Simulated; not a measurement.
Consider SiC in the wurtzite structure (space group P6_3mc, No. 186).

```yaml
crystal:
  lattice:
    - [3.07590, 0.00000, 0.00000]
    - [-1.53795, 2.66381, 0.00000]
    - [0.00000, 0.00000, 5.04769]
  atoms:
    - { symbol: Si, position: [0.66667, 0.33333, 0.00051] }
    - { symbol: Si, position: [0.33333, 0.66667, 0.50051] }
    - { symbol: C, position: [0.66667, 0.33333, 0.62469] }
    - { symbol: C, position: [0.33333, 0.66667, 0.12469] }
```

All numbers come from Kohn–Sham DFT with the PBEsol functional, run with PAW and 420 eV plane waves, scalar-relativistic without spin-orbit coupling.

Base values:

| Item | Value |
|---|---|
| Magnetic state | not spin-polarised |
| Largest site moment | 0.00 μB |
| Density | 3.22 g/cm³ |

Perturbation: Mn takes the place of Si on all its sites; the structure is relaxed again.

Tabulated Pauling electronegativity and covalent radius: Si 1.90, 1.11 Å; Mn 1.55, 1.39 Å.

Task: Estimate the effect on the magnetic state.

Result: The magnetic state goes from not spin-polarised to ferromagnetic.

Task: What happens to the largest site moment?

Result: The largest site moment goes from zero to 1.04 μB.

Task: What happens to the density?

Result: The density goes up by 2.84 g/cm³ (3.22 g/cm³ → 6.06 g/cm³).

The MnC run started from parallel Mn moments, and its magnetic state is the one reached from there; the real material's order can differ, and small cells can't hold many antiferromagnetic ones. No phonon test of stability was made. As relaxed here, MnC is a hypothetical phase, not in the database extracts checked. On relaxing, MnC left the wurtzite structure for a flattened one (P6_3/mmc) in which each Mn has five C neighbours instead of four, so the changes include that of structure.
